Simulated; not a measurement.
**Effect of strain tensor (xx, yy, zz, yz, xz, xy) = (−0.14, +1.18, +1.03, −1.09, +0.08, +1.85) % on Mg2Ge**

Start from Mg2Ge in the anti-fluorite structure (space group Fm-3m, No. 225; a = 6.4212 Å). Axes: x, y, z lie along the cube axes.

It is then changed as follows: strain tensor (xx, yy, zz, yz, xz, xy) = (−0.14, +1.18, +1.03, −1.09, +0.08, +1.85) %, atoms relaxed at fixed cell.

The values are results of an electronic-structure code, PBE, PAW, cutoff 420 eV, spin-orbit coupling left out, earlier PAW set, not measurements. k-mesh 9×9×9 (Γ-centred); smearing 0.05 eV (Fermi–Dirac).

The volume per atom increases by 0.45 Å³, from 22.06 Å³ to 22.51 Å³ and the space group changes from Fm-3m (No. 225) to P-1 (No. 2). The shortest interatomic distance drops by 2.67 pm, from 278.0 pm to 275.4 pm and the energy goes up by 6.9 meV/atom. The pressure (mean of the normal stresses, compression positive) goes from zero to -0.9 GPa and the band gap becomes zero (base: 0.17 eV). The largest internal atomic displacement comes out as 0.011 Å and the stress (xx, yy, zz, yz, xz, xy; compression positive) amounts to (-0.2, -1.3, -1.2, 0.8, -0.1, -1.4) GPa (rough).

Final structure:

```xyz
3
Lattice="0.0616 3.2135 3.2087 3.2085 0.0242 3.2461 3.2653 3.3077 -0.0326" Properties=species:S:1:pos:R:3 pbc="T T T"
Ge     0.0000     0.0000     0.0000
Mg     1.6386     1.6334     1.5964
Mg     4.8968     4.9120     4.8257
```

Cost of the whole job for the changed cell (relaxation, final SCF and bands): roughly 70 core-seconds.

A case with no gap was solved on a k-mesh chosen for an insulator, which is coarse for it. Without a gap, meshes like the base's 9×9×9 leave anisotropic stresses uncertain by several tenths of a GPa, and small strain energies with them. No phonon test of stability was made. The final runs are not spin-polarised. A zero or small gap of Mg2Ge can be the functional's error rather than a property of the material.
